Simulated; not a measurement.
The parent structure is AlP in the zinc blende structure (space group F-43m, No. 216; a = 5.508 Å). Axes: x, y, z lie along the cube axes.

Method: PBE, no spin-orbit coupling.

For the base:

| Property | Result |
|---|---|
| Band gap | 1.63 eV |
| Smallest direct gap | 3.09 eV |
| Pressure | 0.00 GPa |

The change: the cell is compressed by 0.66 % along y with no lateral relaxation, atoms relaxed at fixed cell.

Task: What happens to the energy relative to the base, band gap, smallest direct gap, pressure and hole mass?

Result: The energy goes up by 0.4 meV/atom; the band gap shrinks by 0.056 eV, from 1.63 eV to 1.58 eV; the smallest direct gap goes up by 0.035 eV, from 3.09 eV to 3.12 eV; the pressure (mean of the normal stresses, compression positive) goes from zero to 0.55 GPa; the hole mass amounts to 0.20 mₑ along y, 0.56 mₑ across (at Γ).

The cells carry an imposed strain or load. Masses are band curvatures over ±0.01 Å⁻¹ around the edge. Stability against distortions was not tested.
